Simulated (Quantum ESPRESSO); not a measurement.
A user runs Quantum ESPRESSO on YGa₂ (P6/mmm, 3 atoms in the cell) and asks whether the run is sound. The aim is a self-consistent single point with DFT, PBEsol, plane waves, PseudoDojo standard norm-conserving (PBESOL) pseudopotentials.

Cell that was meant: a = 4.2942 Å, b = 4.2942 Å, c = 4.1862 Å, α = 90.00°, β = 90.00°, γ = 120.00°.

Part of the input:

```fortran
  C = 4.186231000
  nat = 3
  ntyp = 2
  ecutwfc = 40
  occupations = 'smearing'
  smearing = 'fermi-dirac'
  degauss = 0.0073499
```

The program printed (abridged):

```
     G-vector sticks info
     --------------------
     sticks:   dense  smooth     PW     G-vecs:    dense   smooth      PW
   [... lines left out ...]
        k(    1) = (   0.0833333   0.1443376   0.0854820), wk =   0.0370370
        k(    2) = (   0.0833333   0.1443376   0.2564461), wk =   0.0370370
        k(    3) = (   0.0833333   0.1443376   0.4274102), wk =   0.0370370
   [... 33 lines left out ...]

     Dense  grid:    15439 G-vectors     FFT dimensions: (  36,  36,  32)

     Initial potential from superposition of free atoms

     starting charge      36.9910, renormalised to      37.0000

     negative rho (up, down):  8.177E-04 0.000E+00
     Self-consistent Calculation

     iteration #  1     ecut=    40.00 Ry     beta= 0.70

     negative rho (up, down):  2.431E-04 0.000E+00

     total energy              =    -381.83575686 Ry
     estimated scf accuracy    <       1.21802225 Ry

     iteration #  2     ecut=    40.00 Ry     beta= 0.70

     negative rho (up, down):  8.420E-05 0.000E+00

     total energy              =    -382.08525074 Ry
     estimated scf accuracy    <       0.06243057 Ry

     iteration #  3     ecut=    40.00 Ry     beta= 0.70

     negative rho (up, down):  3.238E-05 0.000E+00

     total energy              =    -382.09598197 Ry
     estimated scf accuracy    <       0.00964566 Ry

   [... 5 blocks of this kind left out ...]

     iteration #  9     ecut=    40.00 Ry     beta= 0.70

     total energy              =    -382.09834538 Ry
     estimated scf accuracy    <          1.0E-09 Ry

     iteration # 10     ecut=    40.00 Ry     beta= 0.70
     End of self-consistent calculation

     the Fermi energy is    10.6895 ev

!    total energy              =    -382.09834538 Ry
     estimated scf accuracy    <          6.1E-11 Ry
     smearing contrib. (-TS)   =      -0.00308311 Ry
     internal energy E=F+TS    =    -382.09526227 Ry

     convergence has been achieved in  10 iterations

     Forces acting on atoms (cartesian axes, Ry/au):

     atom    1 type  1   force =     0.00000000   -0.00000000    0.00000000
   [... zero for the other atoms too ...]

     Total force =     0.000000     Total SCF correction =     0.000000

          total   stress  (Ry/bohr**3)                   (kbar)     P=    -6480.99
  -0.04409664   0.00000000   0.00000000        -6486.84        0.00        0.00
   0.00000000  -0.04409664   0.00000000            0.00    -6486.84        0.00
   0.00000000   0.00000000  -0.04397739            0.00        0.00    -6469.30

   JOB DONE.
```

Problem. Is this run sound? If not, what is wrong?

Solution. The run is not sound. The plane-wave cutoff is far too low: `ecutwfc` is read in Ry, and the 40 was meant in Ha (80 Ry). The input and output alone can't tell this slip from a cutoff simply chosen too low; the remedy is the same. A bare number is read in the key's own unit, and eV, Ry (13.6 eV) and Ha (27.2 eV) lie far apart, so the setting ends up far from the one that was meant. To fix it, convert the value to the unit that the key expects. The run converged in 10 iterations without an error; against the sound input the free energy goes up by 22.8 eV/atom and the pressure goes from -6.55 to -648.1 GPa.

An input that runs soundly differs in these lines (not the only fix; some lines may just follow from the change or write a value another way):
```diff
-  ecutwfc = 40
+  ecutwfc = 80
```

With that input, the run converged in 10 iterations: free energy E − TS -5267.0103 eV; Fermi level (on the code's own zero) 10.56 eV; pressure -6.55 GPa (DFT, PBEsol, plane waves, PseudoDojo standard norm-conserving (PBESOL) pseudopotentials).

On the sound input: the starting cell comes from a database of published, mostly measured structures (it also holds non-ambient and calculated ones), without a prior relaxation at this level. Its lattice was rescaled by a random factor within 2.5 % of one. With a pressure of about -7 GPa the cell is away from its equilibrium volume at this level.
